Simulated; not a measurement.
KTaO3 under load (space group R-3m), the program with PBEsol with spin-orbit coupling, rigid bands. Condition of this run: uniaxial stress along [111] of 1 GPa (compression positive) (the target of the relaxation). Band gap 1.99 eV, N_c = 1.34e19 cm⁻³ and N_v = 3.95e20 cm⁻³ at 300 K, conductivity masses of 0.460 mₑ (electrons) and 2.06 mₑ (holes). Take k_BT = 0.02585 eV.

Q: Find the intrinsic carrier density and the intrinsic Fermi level.

A: n_i = √(N_c N_v) exp(−E_g/2k_BT) = 7.28e19 × exp(−38.49) = 1.4e3 cm⁻³. The level lies (k_BT/2) ln(N_v/N_c) = 44 meV from mid-gap (positive towards the conduction band). Each 0.1 eV added to the gap lowers n_i by a factor of 6.9.

Q: What built-in voltage has an abrupt junction with N_A = 1e17 and N_D = 1e18 cm⁻³, all dopants ionised?

A: V_bi = E_g/e − (k_BT/e) ln(N_c N_v/(N_A N_D)) = 1.99 − 0.02585 × 10.88 = 1.71 V, for the computed gap.

Q: A film of it is 3 nm thick. Estimate the confinement energies in an infinite well.

A: ħ²π²/(2m t²) = 0.376 eV·nm²/(m/mₑ × t²) gives 90.8 meV for electrons and 20.3 meV for holes, so the gap would widen to about 2.10 eV. Finite barriers and nonparabolic bands lower this, and with several valleys or bands the heaviest mass along the normal sets the lowest level, not this average.

Rigid bands with the computed gap; masses take one relaxation time for all states.
